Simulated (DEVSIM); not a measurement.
System: Pd/ZrO2/SiO2/p-Si capacitor, at 250 K.

```tsv
layer (left to right)	material	thickness (nm)	Na (cm⁻³)
1	ZrO2	26.0	-
2	SiO2	1.40	-
3	Si	360	2.6e18
```

Metal gate on the left, work function 5.2 eV. Fixed charge at the semiconductor interface 5.9e11 cm⁻² (in units of +e); no interface traps.

The device is made up for the run: typed textbook-type constants, with dimensions and the other settings drawn at random. Values at 300 K; Nc and Nv go as T^1.5, mobilities as T to minus their exponent, the gap by Varshni's rule with the affinity fixed.

```tsv
parameter	ZrO2	SiO2	Si
gap (eV)	5.7	9	1.124
affinity (eV)	2.6	0.9	4.05
permittivity	25	3.9	11.7
Nc (cm⁻³)	-	-	2.86e19
Nv (cm⁻³)	-	-	3.1e19
Varshni α (eV/K)	-	-	0.000473
Varshni β (K)	-	-	636
```

Simulated with DEVSIM: 1D Poisson equation in equilibrium, Boltzmann statistics, complete ionisation; no quantum confinement or tunnelling. Metal contacts follow the ideal Schottky-Mott rule: no Fermi-level pinning, no interface dipoles.

The substrate doping was swept, all else fixed.

```
substrate doping (cm^-3)  minimum of the low-frequency capacitance (μF/cm²)  flat-band voltage (V)
------------------------  -------------------------------------------------  ---------------------
1.3e17                                                                0.102                  -0.02
2.6e17                                                                0.131                  -0.04
5.2e17                                                                0.168                  -0.05
1.3e18                                                                0.226                  -0.07
2.6e18                                                                0.278                  -0.09
5.2e18                                                                0.330                  -0.10
```

From the first row to the last the minimum of the low-frequency capacitance goes from 0.102 to 0.330. From the first row to the last the flat-band voltage goes from -0.02 to -0.10.
